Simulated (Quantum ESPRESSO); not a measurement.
Worked example: self-consistent single point of ReS₂ (P-1, 24 atoms in the cell) in Quantum ESPRESSO

Method: PBEsol, PseudoDojo standard norm-conserving (PBESOL) pseudopotentials (plane waves; Quantum ESPRESSO 7.5).

Input:

```fortran
&CONTROL
    calculation = 'scf'
    prefix = 'ReS2'
    outdir = './tmp'
    pseudo_dir = './'
    tprnfor = .true.
    tstress = .true.
/
&SYSTEM
    ibrav = 0
    celldm(1) = 12.093302335
    nat = 24
    ntyp = 2
    ecutwfc = 75
    occupations = 'smearing'
    smearing = 'fd'
    degauss = 0.000734986
/
&ELECTRONS
    conv_thr = 1.0d-10
    mixing_beta = 0.3
/
ATOMIC_SPECIES
Re   186.2070  Re.upf
S     32.0600  S.upf
ATOMIC_POSITIONS {crystal}
Re    0.188210000    0.065730000    0.245920000
Re    0.811790000    0.934270000    0.754080000
Re    0.313480000    0.437280000    0.253360000
Re    0.686520000    0.562720000    0.746640000
Re    0.762090000    0.038850000    0.248670000
Re    0.237910000    0.961150000    0.751330000
Re    0.260390000    0.535850000    0.749390000
Re    0.739610000    0.464150000    0.250610000
S     0.908900000    0.710470000    0.157330000
S     0.091100000    0.289530000    0.842670000
S     0.599490000    0.780420000    0.871700000
S     0.400510000    0.219580000    0.128300000
S     0.369810000    0.746610000    0.144450000
S     0.630190000    0.253390000    0.855550000
S     0.139000000    0.728910000    0.885710000
S     0.861000000    0.271090000    0.114290000
S     0.359320000    0.768170000    0.614960000
S     0.640680000    0.231830000    0.385040000
S     0.131920000    0.756320000    0.354860000
S     0.868080000    0.243680000    0.645140000
S     0.101160000    0.283330000    0.371050000
S     0.898840000    0.716670000    0.628950000
S     0.592810000    0.792510000    0.341960000
S     0.407190000    0.207490000    0.658040000
K_POINTS {automatic}
3 3 1  0 0 0
CELL_PARAMETERS {alat}
   1.000000000     0.000000000     0.000000000
   0.491076178     0.889689507     0.000000000
   0.020400031     0.526543793     2.005083991
```

Log, with long lists cut:

```
     Message from routine setup:
     using ibrav=0 with symmetry is DISCOURAGED, use correct ibrav instead
     G-vector sticks info
     --------------------
     sticks:   dense  smooth     PW     G-vecs:    dense   smooth      PW
     Sum        3109    3109    841               276897   276897   38941

     bravais-lattice index     =            0
     lattice parameter (alat)  =      12.0933  a.u.
     unit-cell volume          =    3155.0465 (a.u.)^3
     number of atoms/cell      =           24
     number of atomic types    =            2
     number of electrons       =       216.00
     number of Kohn-Sham states=          130
     kinetic-energy cutoff     =      75.0000  Ry
     charge density cutoff     =     300.0000  Ry
     scf convergence threshold =      1.0E-10
     mixing beta               =       0.3000
     number of iterations used =            8  plain     mixing
     Exchange-correlation= PBESOL
                           (   1   4  10   8   0   0   0)

     crystal axes: (cart. coord. in units of alat)
               a(1) = (   1.000000   0.000000   0.000000 )
               a(2) = (   0.491076   0.889690   0.000000 )
               a(3) = (   0.020400   0.526544   2.005084 )

     reciprocal axes: (cart. coord. in units 2 pi/alat)
               b(1) = (  1.000000 -0.551964  0.134774 )
               b(2) = (  0.000000  1.123988 -0.295164 )
               b(3) = (  0.000000  0.000000  0.498732 )

     ./Re.upf
     Pseudo is Norm-conserving + core correction, Zval = 15.0
     Using radial grid of 1362 points,  8 beta functions with:

     ./S.upf
     Pseudo is Norm-conserving + core correction, Zval =  6.0
     Using radial grid of 1146 points,  6 beta functions with:

     atomic species   valence    mass     pseudopotential
     Re               15.00   186.20700     Re( 1.00)
     S                 6.00    32.06000     S ( 1.00)

      2 Sym. Ops., with inversion, found

   [... lines left out ...]
        18        S      tau(  18) = (   0.7623810   0.4089971   0.7720375  )
        19        S      tau(  19) = (   0.5105699   0.8597393   0.7115241  )
        20        S      tau(  20) = (   1.0009063   0.5564940   1.2935599  )
        21        S      tau(  21) = (   0.2478660   0.4474498   0.7439864  )
        22        S      tau(  22) = (   1.2636102   0.9687835   1.2610976  )
        23        S      tau(  23) = (   0.9889688   0.8851447   0.6856585  )
        24        S      tau(  24) = (   0.5225074   0.5310886   1.3194255  )

     number of k points=     5  Fermi-Dirac smearing, width (Ry)=  0.0007
                       cart. coord. in units 2pi/alat
        k(    1) = (   0.0000000   0.0000000   0.0000000), wk =   0.2222222
        k(    2) = (   0.0000000   0.3746625  -0.0983880), wk =   0.4444444
        k(    3) = (   0.3333333  -0.1839878   0.0449246), wk =   0.4444444
        k(    4) = (   0.3333333   0.1906747  -0.0534634), wk =   0.4444444
        k(    5) = (   0.3333333  -0.5586504   0.1433126), wk =   0.4444444

     Dense  grid:   276897 G-vectors     FFT dimensions: (  72,  72, 144)

     Initial potential from superposition of free atoms

     starting charge     215.9972, renormalised to     216.0000
     Self-consistent Calculation

     iteration #  1     ecut=    75.00 Ry     beta= 0.30
     Davidson diagonalization with overlap
     ethr =  1.00E-02,  avg # of iterations =  2.4

     Threshold (ethr) on eigenvalues was too large:
     Diagonalizing with lowered threshold

     Davidson diagonalization with overlap
     ethr =  2.20E-04,  avg # of iterations =  4.0

     total energy              =   -1742.18532699 Ry
     estimated scf accuracy    <       0.61679307 Ry

     iteration #  2     ecut=    75.00 Ry     beta= 0.30
     Davidson diagonalization with overlap
     ethr =  2.86E-04,  avg # of iterations =  1.6

     total energy              =   -1742.16820629 Ry
     estimated scf accuracy    <       0.15999819 Ry

     iteration #  3     ecut=    75.00 Ry     beta= 0.30
     Davidson diagonalization with overlap
     ethr =  7.41E-05,  avg # of iterations =  3.4

     total energy              =   -1742.18818229 Ry
     estimated scf accuracy    <       0.06675956 Ry

   [... 14 blocks of this kind left out ...]

     iteration # 18     ecut=    75.00 Ry     beta= 0.30
     Davidson diagonalization with overlap
     ethr =  3.73E-13,  avg # of iterations =  2.0

     total energy              =   -1742.19399198 Ry
     estimated scf accuracy    <          1.9E-10 Ry

     iteration # 19     ecut=    75.00 Ry     beta= 0.30
     Davidson diagonalization with overlap
     ethr =  1.00E-13,  avg # of iterations =  2.4
     End of self-consistent calculation

          k = 0.0000 0.0000 0.0000 ( 34595 PWs)   bands (ev):

   -70.6635 -70.6635 -70.6337 -70.6337 -70.6312 -70.6312 -70.6264 -70.6264
   -32.7793 -32.7793 -32.7483 -32.7483 -32.7048 -32.7048 -32.5330 -32.5330
   -32.4661 -32.4660 -32.4627 -32.4627 -32.4491 -32.4491 -32.4325 -32.4325
   -32.4177 -32.4177 -32.3836 -32.3836 -32.3052 -32.3052 -32.2769 -32.2769
    -5.3544  -5.2624  -3.9444  -3.8440  -3.5529  -3.5067  -3.4739  -3.4301
    -3.0252  -3.0043  -2.9265  -2.8819  -2.6035  -2.6028  -2.5571  -2.5392
     2.4827   2.5196   2.5661   2.5755   2.6003   2.6733   3.0237   3.5697
     4.3358   4.3365   4.5179   4.5484   4.5646   4.5662   4.6315   4.7323
     4.8639   4.8728   5.2069   5.2850   5.5383   5.5556   5.5980   5.5995
     5.7056   5.7311   5.7714   5.8522   5.8888   5.9306   6.5514   6.6752
     6.7427   6.8116   6.8172   6.8975   6.9309   7.0239   7.0280   7.1743
     7.2286   7.5990   7.6203   7.6788   8.1499   8.1653   8.2765   8.4024
     8.4039   8.5290   8.5795   8.9037   8.9616   9.0055   9.0487   9.0637
     9.1399   9.2319   9.3209   9.5072  10.7776  10.9324  11.4604  11.4840
    11.5186  11.5909  11.6393  11.6503  11.8459  11.8564  11.9518  12.0595
    12.7012  12.7114  12.9012  12.9676  12.9731  12.9745  13.1455  13.2121
    13.2378  13.2546

          k = 0.0000 0.3747-0.0984 ( 34669 PWs)   bands (ev):

   -70.6632 -70.6632 -70.6339 -70.6339 -70.6312 -70.6312 -70.6265 -70.6265
   -32.7712 -32.7712 -32.7422 -32.7422 -32.6925 -32.6925 -32.5310 -32.5310
   -32.4656 -32.4656 -32.4648 -32.4648 -32.4510 -32.4510 -32.4321 -32.4321
   -32.4242 -32.4242 -32.3886 -32.3886 -32.3104 -32.3104 -32.2873 -32.2873
    -4.9316  -4.8614  -4.0158  -4.0067  -3.6977  -3.6177  -3.4284  -3.3701
    -3.3010  -3.2749  -3.0176  -3.0134  -2.6952  -2.6740  -2.5939  -2.5920
     2.9276   3.0470   3.1111   3.1612   3.1818   3.2245   3.4662   3.5179
     4.0740   4.1791   4.2391   4.2911   4.2951   4.3978   4.8174   4.8652
     4.9387   4.9723   5.0706   5.0748   5.4512   5.4927   5.5376   5.5925
     5.6224   5.6610   5.6844   5.7030   5.9855   5.9969   6.1281   6.1563
   [... lines left out ...]
     the Fermi energy is    10.3731 ev
!    total energy              =   -1742.19399198 Ry
   [... lines left out ...]
     atom   12 type  2   force =     0.00127332   -0.00229050    0.00682800
     atom   13 type  2   force =    -0.00130104    0.00268385    0.00889409
     atom   14 type  2   force =     0.00130104   -0.00268385   -0.00889409
     atom   15 type  2   force =     0.00159120   -0.00161423   -0.00659247
     atom   16 type  2   force =    -0.00159120    0.00161423    0.00659247
     atom   17 type  2   force =    -0.00170073    0.00158475    0.00707465
     atom   18 type  2   force =     0.00170073   -0.00158475   -0.00707465
     atom   19 type  2   force =     0.00123538   -0.00249440   -0.00914312
     atom   20 type  2   force =    -0.00123538    0.00249440    0.00914312
     atom   21 type  2   force =    -0.00110504    0.00220515   -0.00725003
     atom   22 type  2   force =     0.00110504   -0.00220515    0.00725003
     atom   23 type  2   force =    -0.00087335    0.00089164   -0.01074222
     atom   24 type  2   force =     0.00087335   -0.00089164    0.01074222

     Total force =     0.036079     Total SCF correction =     0.000025

          total   stress  (Ry/bohr**3)                   (kbar)     P=      -31.00
  -0.00026368  -0.00000503   0.00000380          -38.79       -0.74        0.56
  -0.00000503  -0.00024024  -0.00000393           -0.74      -35.34       -0.58
   0.00000380  -0.00000393  -0.00012830            0.56       -0.58      -18.87

   JOB DONE.
```

The run converged in 19 iterations.

The starting cell comes from a database of computed structures (which also holds hypothetical and non-ambient phases and stackings), without a prior relaxation at this level. With a pressure of about -3 GPa the cell is away from its equilibrium volume at this level.

Cost on one core of a shared machine: roughly 30 min.
